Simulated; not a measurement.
(GaP)6/(GaAs)6 zinc blende (001) superlattice on GaP, space group P-4m2.

The geometry comes from a PBE relaxation.

```yaml
crystal:
  lattice:
    - [3.89389, 0.00000, 0.00000]
    - [0.00000, 3.89389, 0.00000]
    - [0.00000, 0.00000, 34.33630]
  atoms:
    - { symbol: Ga, position: [0.00000, 0.00000, 0.00052] }
    - { symbol: P, position: [0.50000, 0.00000, 0.04061] }
    - { symbol: Ga, position: [0.50000, 0.50000, 0.08074] }
    - { symbol: P, position: [0.00000, 0.50000, 0.12083] }
    - { symbol: Ga, position: [0.00000, 0.00000, 0.16091] }
    - { symbol: P, position: [0.50000, 0.00000, 0.20099] }
    - { symbol: Ga, position: [0.50000, 0.50000, 0.24107] }
    - { symbol: P, position: [0.00000, 0.50000, 0.28116] }
    - { symbol: Ga, position: [0.00000, 0.00000, 0.32124] }
    - { symbol: P, position: [0.50000, 0.00000, 0.36132] }
    - { symbol: Ga, position: [0.50000, 0.50000, 0.40141] }
    - { symbol: P, position: [0.00000, 0.50000, 0.44154] }
    - { symbol: Ga, position: [0.00000, 0.00000, 0.48163] }
    - { symbol: As, position: [0.50000, 0.00000, 0.52487] }
    - { symbol: Ga, position: [0.50000, 0.50000, 0.56806] }
    - { symbol: As, position: [0.00000, 0.50000, 0.61131] }
    - { symbol: Ga, position: [0.00000, 0.00000, 0.65456] }
    - { symbol: As, position: [0.50000, 0.00000, 0.69782] }
    - { symbol: Ga, position: [0.50000, 0.50000, 0.74107] }
    - { symbol: As, position: [0.00000, 0.50000, 0.78433] }
    - { symbol: Ga, position: [0.00000, 0.00000, 0.82758] }
    - { symbol: As, position: [0.50000, 0.00000, 0.87084] }
    - { symbol: Ga, position: [0.50000, 0.50000, 0.91409] }
    - { symbol: As, position: [0.00000, 0.50000, 0.95727] }
```

Calculation: PBE with spin-orbit coupling (plane waves to 420 eV, PAW). PBE gaps are too small against experiment. Its k-point mesh 8×8×1, Fermi–Dirac width 0.01 eV.

Task: List the levels next to the gap at Γ of this cell's own (folded) zone, from the top of the valence band (the table ends after a fixed count of bands, which can cut a degenerate set).

Result: 
| band | E − E_v (eV) |
|---|---|
| v8 | -0.529 |
| v7 | -0.529 |
| v6 | -0.392 |
| v5 | -0.392 |
| v4 | -0.159 |
| v3 | -0.159 |
| v2 | 0.000 |
| v1 | 0.000 |
| c1 | 0.662 |
| c2 | 0.662 |
| c3 | 1.180 |
| c4 | 1.180 |
| c5 | 1.211 |
| c6 | 1.211 |
| c7 | 1.389 |
| c8 | 1.389 |
